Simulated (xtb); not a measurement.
xtb 6.7.1, GFN2-xTB: Hf(OiPr)2(NEt2)2 (CC[N](CC)[Hf]([O]C(C)C)([O]C(C)C)[N](CC)CC), 53 atoms. The geometry is a generated start, not checked to be a minimum at this level.

```
Quantity                                                                                                        Value
------------------------  -------------------------------------------------------------------------------------------
method                                                                                                       GFN2-xTB
--acc                                                                                                     1 (default)
--etemp (K)                                                                                             300 (default)
detailed input (--input)  none: ANC optimiser, Lindh (1995) Hessian, microcycle=20, maxdispl=1.0, hlow=0.01 (default)
basis functions                                                                                                   116
valence electrons                                                                                                 116
```

Charge 0 and multiplicity 1 are set for this test and not shown to be the ground state.

The structure is relaxed from this start with --opt LEVEL for the levels crude, sloppy, loose, lax, normal, tight, vtight, extreme, once each. Up to the end of the extreme run atoms move by at most 2.1 Å along an axis.

Question: Which level is enough to come within 20 meV of the tightest end point?

Answer: normal: 128 cycles against 152, ending 0.69 meV above.

| level | cycles | energy above the extreme run (meV) | gradient norm (eV/Å) |
|---|---|---|---|
| crude | 1 | 150 | 0.19 |
| sloppy | 1 | 150 | 0.19 |
| loose | 1 | 150 | 0.19 |
| lax | 14 | 130 | 0.031 |
| normal | 128 | 0.69 | 0.013 |
| tight | 138 | 0.14 | 0.0062 |
| vtight | 152 | under 0.01 | 0.0014 |
| extreme | 152 | — | 0.0014 |
